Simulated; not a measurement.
BN: energy against strain

BN (wurtzite, P6_3mc, 5.969 Å³/atom at rest, c along z) under a strain ε along a direction in the basal plane (axis x), the other axes held. PBE in a plane-wave DFT program (PAW, default set), 420 eV, 15×15×8 Γ-centred mesh, Fermi-Dirac smearing 0.05 eV; ions are relaxed within the symmetry of each cell.

Here s stands for strain and y for E less E0.

```csv
strain (%),E less E0 (meV/atom)
-3.00,?
-1.20,2.54
-0.60,0.62
0.00,0.00
0.60,0.61
1.20,2.40
```

Taking a parabola for y over the 5 complete rows: Least squares gives y = -0.002 - 0.0483·s + 1.7163·s². Residuals (row less fit): 0.013, -0.025, 0.002, 0.023, -0.012; standard error 0.027 (degrees of freedom: 2). Twice the quadratic coefficient over the volume, 2 × 1.7163 meV × 10⁴ × 0.1602 / 5.969 Å³, is the elastic constant C11 = 921 ± 11 GPa.

Estimate the missing y (s = -3.00); what did the run itself give?

y = -0.002 - 0.0483 × (-3.0) + 1.7163 × (-3.0)² = 15.590 meV/atom. The calculation gives 16.50 meV/atom, 0.910 meV/atom above the prediction (5.5 % of the range of y in the table). The row lies outside the fitted rows, so this is an extrapolation. From the scatter of the fitted rows alone, a prediction at this place has a standard error of 0.173 meV/atom, so the miss is 5.3 times that.

One order more, fitted to all 11 runs of the series, follows each within 0.01, so the miss is the next term of a smooth law. BN is here a metastable high-pressure form. Rows are the converged runs of the series near zero and its far end; series whose fitted rows scatter by over a few per cent of the range, as at a crossing or softening among them, aren't shown in this form. Most that stay on the fit to the last digits aren't either.
